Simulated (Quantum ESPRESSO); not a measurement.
**Input and output of a self-consistent single point for Ge3N4 (P6_3/m, 14 atoms in the cell) (Quantum ESPRESSO)**

Method of the run: PBEsol, PseudoDojo standard norm-conserving (PBESOL) pseudopotentials (plane waves; Quantum ESPRESSO).

This input was run:

```fortran
&CONTROL
    calculation = 'scf'
    prefix = 'run'
    outdir = './tmp/'
    pseudo_dir = './'
    tprnfor = .true.
    tstress = .true.
/
&SYSTEM
    ibrav = 0
    celldm(1) = 15.2414382840
    nat = 14
    ntyp = 2
    ecutwfc = 85
    occupations = 'smearing'
    smearing = 'gauss'
    degauss = 0.0036749
/
&ELECTRONS
    conv_thr = 1.0d-10
    mixing_beta = 0.7
/
ATOMIC_SPECIES
Ge    72.6300  Ge.upf
N     14.0070  N.upf
ATOMIC_POSITIONS {crystal}
Ge    0.8291500000    0.2354800000    0.7500000000
Ge    0.1708500000    0.7645200000    0.2500000000
Ge    0.5936700000    0.8291500000    0.2500000000
Ge    0.4063300000    0.1708500000    0.7500000000
Ge    0.7645200000    0.5936700000    0.7500000000
Ge    0.2354800000    0.4063300000    0.2500000000
N     0.6666666667    0.3333333333    0.7500000000
N     0.3333333333    0.6666666667    0.2500000000
N     0.6696300000    0.9727200000    0.7500000000
N     0.3303700000    0.0272800000    0.2500000000
N     0.6969100000    0.6696300000    0.2500000000
N     0.3030900000    0.3303700000    0.7500000000
N     0.0272800000    0.6969100000    0.7500000000
N     0.9727200000    0.3030900000    0.2500000000
K_POINTS {automatic}
2 2 5  0 0 0
CELL_PARAMETERS {alat}
   1.0000000000     0.0000000000     0.0000000000
  -0.5000000000     0.8660254038     0.0000000000
   0.0000000000     0.0000000000     0.3830016676
```

Output (repeated stretches shortened):

```
     Message from routine setup:
     using ibrav=0 with symmetry is DISCOURAGED, use correct ibrav instead
     G-vector sticks info
     --------------------
     sticks:   dense  smooth     PW     G-vecs:    dense   smooth      PW
     Sum        5437    5437   1507               124259   124259   18049

     bravais-lattice index     =            0
     lattice parameter (alat)  =      15.2414  a.u.
     unit-cell volume          =    1174.3814 (a.u.)^3
     number of atoms/cell      =           14
     number of atomic types    =            2
     number of electrons       =       124.00
     number of Kohn-Sham states=           74
     kinetic-energy cutoff     =      85.0000  Ry
     charge density cutoff     =     340.0000  Ry
     scf convergence threshold =      1.0E-10
     mixing beta               =       0.7000
     number of iterations used =            8  plain     mixing
     Exchange-correlation= PBESOL
                           (   1   4  10   8   0   0   0)

     crystal axes: (cart. coord. in units of alat)
               a(1) = (   1.000000   0.000000   0.000000 )
               a(2) = (  -0.500000   0.866025   0.000000 )
               a(3) = (   0.000000   0.000000   0.383002 )

     reciprocal axes: (cart. coord. in units 2 pi/alat)
               b(1) = (  1.000000  0.577350 -0.000000 )
               b(2) = (  0.000000  1.154701  0.000000 )
               b(3) = (  0.000000 -0.000000  2.610955 )

     ./Ge.upf
     Pseudo is Norm-conserving + core correction, Zval = 14.0
     Using radial grid of 1560 points,  6 beta functions with:

     ./N.upf
     Pseudo is Norm-conserving + core correction, Zval =  5.0
     Using radial grid of 1058 points,  4 beta functions with:

     atomic species   valence    mass     pseudopotential
     Ge               14.00    72.63000     Ge( 1.00)
     N                 5.00    14.00700     N ( 1.00)

     12 Sym. Ops., with inversion, found ( 6 have fractional translation)

   Cartesian axes

     site n.     atom                  positions (alat units)
         1        Ge     tau(   1) = (   0.7114100   0.2039317   0.2872513  )
         2        Ge     tau(   2) = (  -0.2114100   0.6620937   0.0957504  )
         3        Ge     tau(   3) = (   0.1790950   0.7180650   0.0957504  )
         4        Ge     tau(   4) = (   0.3209050   0.1479604   0.2872513  )
         5        Ge     tau(   5) = (   0.4676850   0.5141333   0.2872513  )
         6        Ge     tau(   6) = (   0.0323150   0.3518921   0.0957504  )
         7        N      tau(   7) = (   0.5000000   0.2886751   0.2872513  )
         8        N      tau(   8) = (  -0.0000000   0.5773503   0.0957504  )
         9        N      tau(   9) = (   0.1832700   0.8424002   0.2872513  )
        10        N      tau(  10) = (   0.3167300   0.0236252   0.0957504  )
        11        N      tau(  11) = (   0.3620950   0.5799166   0.0957504  )
        12        N      tau(  12) = (   0.1379050   0.2861088   0.2872513  )
        13        N      tau(  13) = (  -0.3211750   0.6035418   0.2872513  )
        14        N      tau(  14) = (   0.8211750   0.2624836   0.0957504  )

     number of k points=     6  Gaussian smearing, width (Ry)=  0.0037
                       cart. coord. in units 2pi/alat
        k(    1) = (   0.0000000   0.0000000   0.0000000), wk =   0.1000000
        k(    2) = (   0.0000000   0.0000000   0.5221909), wk =   0.2000000
        k(    3) = (   0.0000000   0.0000000   1.0443819), wk =   0.2000000
        k(    4) = (   0.0000000  -0.5773503   0.0000000), wk =   0.3000000
        k(    5) = (   0.0000000  -0.5773503   0.5221909), wk =   0.6000000
        k(    6) = (   0.0000000  -0.5773503   1.0443819), wk =   0.6000000

     Dense  grid:   124259 G-vectors     FFT dimensions: (  90,  90,  36)

     Initial potential from superposition of free atoms

     starting charge     123.9954, renormalised to     124.0000

     Self-consistent Calculation

     iteration #  1     ecut=    85.00 Ry     beta= 0.70
     Davidson diagonalization with overlap
     ethr =  1.00E-02,  avg # of iterations =  3.0

     total energy              =   -1234.32773612 Ry
     estimated scf accuracy    <       3.73459165 Ry

     iteration #  2     ecut=    85.00 Ry     beta= 0.70
     Davidson diagonalization with overlap
     ethr =  3.01E-03,  avg # of iterations =  2.8

     total energy              =   -1235.49900379 Ry
     estimated scf accuracy    <       2.66908592 Ry

     iteration #  3     ecut=    85.00 Ry     beta= 0.70
     Davidson diagonalization with overlap
     ethr =  2.15E-03,  avg # of iterations =  2.0

     total energy              =   -1235.93733381 Ry
     estimated scf accuracy    <       0.02861421 Ry

   [... 8 blocks of this kind left out ...]

     iteration # 12     ecut=    85.00 Ry     beta= 0.70
     Davidson diagonalization with overlap
     ethr =  3.50E-12,  avg # of iterations =  3.3

     total energy              =   -1235.95684766 Ry
     estimated scf accuracy    <          6.7E-10 Ry

     iteration # 13     ecut=    85.00 Ry     beta= 0.70
     Davidson diagonalization with overlap
     ethr =  5.40E-13,  avg # of iterations =  2.7

     End of self-consistent calculation

          k = 0.0000 0.0000 0.0000 ( 15569 PWs)   bands (ev):

   -15.2241 -15.1949 -15.1942 -15.1942 -15.1588 -15.1588 -15.1413 -15.1143
   -15.0987 -15.0859 -15.0859 -15.0694 -15.0694 -15.0613 -15.0613 -15.0594
   -15.0594 -15.0496 -14.9934 -14.9934 -14.9838 -14.9838 -14.9756 -14.9578
   -14.9526 -14.9481 -14.9462 -14.9462 -14.9412 -14.9412  -8.1966  -6.7866
    -6.7866  -6.0987  -5.9324  -5.9324  -4.4875  -4.2973   1.1922   1.1922
     1.5407   2.2385   2.2385   4.3001   4.3001   5.1316   5.1832   5.8427
     5.8427   5.8920   5.8920   6.5936   6.5936   7.0211   7.0474   8.5244
     8.5244   8.5826   8.5826   9.0279   9.2278   9.4607  11.5534  12.8658
    12.8658  13.0300  13.3030  13.3030  14.7761  15.3696  16.3203  16.3203
    17.1836  17.5729

          k = 0.0000 0.0000 0.5222 ( 15557 PWs)   bands (ev):

   -15.1968 -15.1798 -15.1766 -15.1766 -15.1453 -15.1453 -15.1435 -15.1119
   -15.0926 -15.0908 -15.0908 -15.0661 -15.0661 -15.0549 -15.0549 -15.0507
   -15.0465 -15.0465 -14.9937 -14.9937 -14.9857 -14.9857 -14.9759 -14.9652
   -14.9623 -14.9535 -14.9535 -14.9533 -14.9501 -14.9501  -7.7468  -6.3625
    -6.3625  -5.8190  -5.5625  -5.5625  -4.3545  -4.2420   1.0300   1.0300
     1.6913   2.0441   2.0441   3.5627   4.2158   4.2158   4.7263   4.7263
     4.7545   4.9050   4.9050   5.6626   6.3844   6.3844   6.5833   8.2037
     8.3792   8.3904   8.3904   8.5130   8.5130   9.3888  13.1230  13.9701
    13.9701  15.2181  15.2786  15.2786  15.4632  15.7752  16.0908  16.0908
    16.2956  16.2956

   [... 4 blocks of this kind left out ...]

     the Fermi energy is    10.6798 ev

!    total energy              =   -1235.95684766 Ry
     estimated scf accuracy    <          6.3E-11 Ry
     smearing contrib. (-TS)   =      -0.00000000 Ry
     internal energy E=F+TS    =   -1235.95684766 Ry

     The total energy is F=E-TS. E is the sum of the following terms:
     one-electron contribution =    -588.61409819 Ry
     hartree contribution      =     381.62304172 Ry
     xc contribution           =    -308.48838614 Ry
     ewald contribution        =    -720.47740505 Ry

     convergence has been achieved in  13 iterations

     Forces acting on atoms (cartesian axes, Ry/au):

     atom    1 type  1   force =     0.00028661    0.00117048   -0.00000000
     atom    2 type  1   force =    -0.00028661   -0.00117048    0.00000000
     atom    3 type  1   force =    -0.00087036    0.00083345    0.00000000
     atom    4 type  1   force =     0.00087036   -0.00083345   -0.00000000
     atom    5 type  1   force =    -0.00115697   -0.00033703    0.00000000
     atom    6 type  1   force =     0.00115697    0.00033703    0.00000000
     atom    7 type  2   force =     0.00000000    0.00000000    0.00000000
     atom    8 type  2   force =     0.00000000    0.00000000    0.00000000
     atom    9 type  2   force =    -0.00069973   -0.00043018   -0.00000000
     atom   10 type  2   force =     0.00069973    0.00043018    0.00000000
     atom   11 type  2   force =     0.00002268   -0.00082108   -0.00000000
     atom   12 type  2   force =    -0.00002268    0.00082108    0.00000000
     atom   13 type  2   force =     0.00072242   -0.00039089   -0.00000000
     atom   14 type  2   force =    -0.00072242    0.00039089    0.00000000

     Total force =     0.003572     Total SCF correction =     0.000009

          total   stress  (Ry/bohr**3)                   (kbar)     P=       -7.36
  -0.00004980   0.00000000   0.00000000           -7.33        0.00        0.00
   0.00000000  -0.00004980   0.00000000            0.00       -7.33        0.00
   0.00000000   0.00000000  -0.00005046            0.00        0.00       -7.42

   JOB DONE.
```

The run converged in 13 iterations.

The starting cell comes from a database of computed structures (which also holds hypothetical and non-ambient phases and stackings), without a prior relaxation at this level. Its lattice was rescaled by a random factor within 2.5 % of one.

Cost on one core of a shared machine: roughly 90 s.
